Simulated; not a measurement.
**CdSe (wurtzite type) under epitaxial strain on (0001)**

In-plane vectors held, the normal and the atoms relaxed at PBE; strains carry about 0.1 % of mesh error. Materials are held in the type named, stable or not.

Values marked by level come from PBE (plane waves to 420 eV, PAW); r2SCAN (plane waves to 500 eV, PAW); PBE with spin-orbit coupling (plane waves to 420 eV, PAW); HSE06 (plane waves to 420 eV, PAW); HSE06 with spin-orbit coupling (plane waves to 420 eV, PAW). Geometries and values that name no level are of the first. Values not marked SOC have no spin–orbit coupling; PBE gaps are too small against experiment. HSE06 ran on meshes of its own (6×6×3, 6×6×2); its edges and gaps are taken over the mesh and over extra points off it, mostly where PBE has its edges.

```
in-plane lattice of  strain a1 (%)  strain a2 (%)  strain along the normal (%)  PBE gap (eV)  HSE06 gap (eV)  HSE06+SOC gap (eV)
-------------------  -------------  -------------  ---------------------------  ------------  --------------  ------------------
ZnSe                         -7.65          -7.65                        +6.50          0.14            1.03                0.88
CdS                          -4.26          -4.26                        +3.60          0.43            1.34                1.20
CdS +3 %                     -1.38          -1.38                        +1.17          0.53            1.45                1.31
CdSe +1 %                    +1.00          +1.00                        -0.83          0.52            1.44                1.30
CdSe +2 %                    +2.00          +2.00                        -1.70          0.46            1.37                1.26
CdSe +3 %                    +3.00          +3.00                            ?          0.41            1.31                1.20
```

Question: Fill in the missing entries.

Answer: 
- CdSe +3 %, strain along the normal (%): -2.48
